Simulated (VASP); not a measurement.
# PbSe: stress against strain

PbSe (rock salt, Fm-3m, 28.371 Å³/atom and stress up to 0.09 GPa in the relaxed cell, cube axes along x, y and z) under a strain ε along a cube axis (axis z), the other axes held. PBEsol in VASP (plane waves, PAW), 480 eV, 10×10×10 Γ-centred mesh, Gaussian smearing 0.05 eV; ions are relaxed, or left where forces stay under 0.02 eV/Å, within the symmetry of each cell. Stress is positive for a compressed cell.

Here s stands for strain and y for stress zz.

```
strain (%)  stress zz (GPa)
----------  ---------------
-1.50                  2.39
-1.00                  1.58
-0.50                  0.81
0.00                   0.09
0.50                  -0.58
1.00                  -1.21
1.50                  -1.80
3.00                      ?
```

Task: Fit y against s with a straight line, and predict the withheld value at s = 3.00.

Result: Means: s 0, y 0.183. About the means, the sum of products is -9.7700 and the sum of squares of s is 7.0000; the slope is their ratio. Least squares gives y = 0.183 - 1.3957·s. Residuals (row less fit): 0.113, 0.001, -0.071, -0.093, -0.065, 0.003, 0.111; standard error 0.093 (degrees of freedom: 5). The slope gives the elastic constant C11 = 140 ± 4 GPa (± standard error of the fit, which holds the terms cut off). At the withheld row, y = 0.183 - 1.3957 × 3.0 = -4.004 GPa. The calculation gives -3.35 GPa, 0.654 GPa above the prediction (11.4 % of the range of y in the table). The row lies outside the fitted rows, so this is an extrapolation. From the scatter of the fitted rows alone, a prediction at this place has a standard error of 0.145 GPa, so the miss is 4.5 times that.

A polynomial of degree 2 through the 12 other runs of the series gives -3.31 there, so most of the miss is curvature that the fit leaves out. Spin-orbit coupling is left out, which can shift these values for the heavy elements here. Rows are the converged runs of the series near zero and its far end, less any whose ions stayed unrelaxed beside relaxed ones; series whose fitted rows scatter by over a few per cent of the range, as at a crossing or softening among them, aren't shown in this form. Most that stay on the fit to the last digits aren't either.
